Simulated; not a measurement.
The parent structure is SrCl₂ in the fluorite structure (space group Fm-3m, No. 225).

```yaml
crystal:
  lattice:
    - [0.00000, 3.45392, 3.45392]
    - [3.45392, 0.00000, 3.45392]
    - [3.45392, 3.45392, 0.00000]
  atoms:
    - { symbol: Sr, position: [0.00000, 0.00000, 0.00000] }
    - { symbol: Cl, position: [0.25000, 0.25000, 0.25000] }
    - { symbol: Cl, position: [0.75000, 0.75000, 0.75000] }
```

Cartesian axes are those of the cell as printed.

Calculations: PBEsol/PAW, scalar-relativistic without spin-orbit coupling.

Base values:

| Quantity | Result |
|---|---|
| Smallest direct gap | 5.34 eV |
| Electron mass | 0.37 mₑ (at Γ) |

The change: uniaxial strain ε_zz = +3.00 %, all other strain components held at zero; the atoms relax in the strained cell.

Q: How does this affect the smallest direct gap, valley order, electron mass and energy relative to the base?

A: The smallest direct gap falls by 0.05 eV, from 5.34 eV to 5.29 eV; the valley order (the lowest conduction-band minima on the path, energy above the VBM, named in the base's zone) comes out as Γ 5.05 eV; X along [001] 5.29 eV; X along [100] 5.29 eV; the electron mass becomes 0.33 mₑ along z, 0.42 mₑ across (at Γ) (base: 0.37 mₑ (at Γ)); the energy goes up by 5.3 meV/atom.

Masses are band curvatures over ±0.01 Å⁻¹ around the edge. No phonon test of stability was made.
